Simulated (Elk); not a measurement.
Converging the k-point mesh at a smearing width of 0.02 eV: Li (Im-3m, 1 atom in the cell)

```
Li
1.0
   -1.75023     1.75023     1.75023
    1.75023    -1.75023     1.75023
    1.75023     1.75023    -1.75023
Li
1
Direct
  0.00000   0.00000   0.00000
```

Level of theory: Elk with PBEsol, all-electron FP-LAPW, Elk's shipped species files, APW+lo basis with extra local orbitals.

Base settings: xctype = 22; rgkmax = 8; stype = 3; swidth = 0.00367493 Ha; ngridk = 9 9 9; gmaxvr = 16 1/bohr; nxlo = 2; lorbcnd = true; lmaxi = 3.

In this ladder: swidth = 0.000734986 Ha.

Only quantities that move along the ladder and can be compared are tabulated.

The starting cell has typed, rounded lattice constants, without a prior relaxation at this level. Its lattice was rescaled by up to half a per cent. Values depend on the basis (sphere radii, cutoffs, local orbitals), which need not be converged.

Steps (ngridk): 5 5 5; 6 6 6; 7 7 7; 8 8 8; 10 10 10; 12 12 12; 14 14 14; 17 17 17; 21 21 21; 26 26 26; 31 31 31.

Question: What is the coarsest ngridk that holds the free energy within 1 meV/atom of the last step, with all finer ones?

Answer: 21 21 21; the step before is off by 1.3 meV/atom.

| ngridk | free energy less the last step's (meV/atom) |
|---|---|
| 5 5 5 | 3.25 |
| 6 6 6 | 38.47 |
| 7 7 7 | -0.87 |
| 8 8 8 | 11.82 |
| 10 10 10 | 7.72 |
| 12 12 12 | 4.74 |
| 14 14 14 | 1.78 |
| 17 17 17 | 1.31 |
| 21 21 21 | 0.48 |
| 26 26 26 | -0.25 |
| 31 31 31 | 0.00 |
